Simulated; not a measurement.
## ZrN: point defects

Base system: a 16-atom supercell of ZrN in the rock salt structure (space group Fm-3m, No. 225) at its relaxed geometry.

```xyz
16
Lattice="0.0000 4.5523 4.5523 4.5523 0.0000 4.5523 4.5523 4.5523 0.0000" Properties=species:S:1:pos:R:3 pbc="T T T"
N      0.0000     0.0000     0.0000
N      2.2761     2.2761     0.0000
N      2.2761     0.0000     2.2761
N      4.5523     2.2761     2.2761
N      0.0000     2.2761     2.2761
N      2.2761     4.5523     2.2761
N      2.2761     2.2761     4.5523
N      4.5523     4.5523     4.5523
Zr     2.2761     2.2761     2.2761
Zr     4.5523     4.5523     2.2761
Zr     4.5523     2.2761     4.5523
Zr     6.8284     4.5523     4.5523
Zr     2.2761     4.5523     4.5523
Zr     4.5523     6.8284     4.5523
Zr     4.5523     4.5523     6.8284
Zr     6.8284     6.8284     6.8284
```

One neutral defect a cell, atoms relaxed at fixed cell.

Method: PBEsol (plane waves to 420 eV, PAW, scalar-relativistic without spin-orbit coupling).

| case | largest displacement of a host atom from its site in the perfect cell | pressure |
|---|---|---|
| perfect supercell | – | 0.0 GPa |
| Be on a Zr site | … | … |
| N vacancy, symmetric start | 0.05 Å | 0.4 GPa |
| N on a Zr site (antisite), symmetric start | 0.12 Å | -0.4 GPa |
| N interstitial (started 1.78 Å from the nearest host atom) | 0.24 Å | 16.0 GPa |

Problem. Complete the table.

Solution. 
- Be on a Zr site, largest displacement of a host atom from its site in the perfect cell: 0.17 Å
- Be on a Zr site, pressure: -4.9 GPa

The cell is small, so the values are those of an ordered compound at a high defect concentration; dilute-limit values will differ. Defects with a symmetric start kept the site's symmetry and may sit on a saddle; the others started slightly shaken. The final runs are not spin-polarised. An odd electron count without spin: Zr8N7, Zr7N9 and Zr8N9.

The program is a first-principles code.
